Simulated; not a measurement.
The parent structure is Y in the hcp (Mg type) structure (space group P6_3/mmc, No. 194; a = 3.6523 Å, c = 5.7029 Å; relaxed with 0.1 eV smearing). Axes: x lies along a and z along c of the hexagonal cell.

Calculations: Kohn–Sham DFT with the PBE functional, run with PAW and 420 eV plane waves, without spin-orbit coupling.

For the base:

```
Property                            Value
-----------------------------  ----------
Shortest interatomic distance  6.702 bohr
Band gap                             zero
```

The change: tensor shear ε_xz = +1.71 % (engineering shear γ = 0.0342); the atoms relax in the strained cell.

Predict the new energy relative to the base, stress, shortest interatomic distance and band gap.

The energy grows by 3.0 meV/atom; the stress (xx, yy, zz, yz, xz, xy; compression positive) amounts to (0.0, 0.0, 0.1, 0.0, -0.8, 0.0) GPa; the shortest interatomic distance falls by 0.091 bohr, from 6.702 bohr to 6.611 bohr; the band gap is still zero.

Stability against distortions was not tested. All final runs are without spin polarisation.
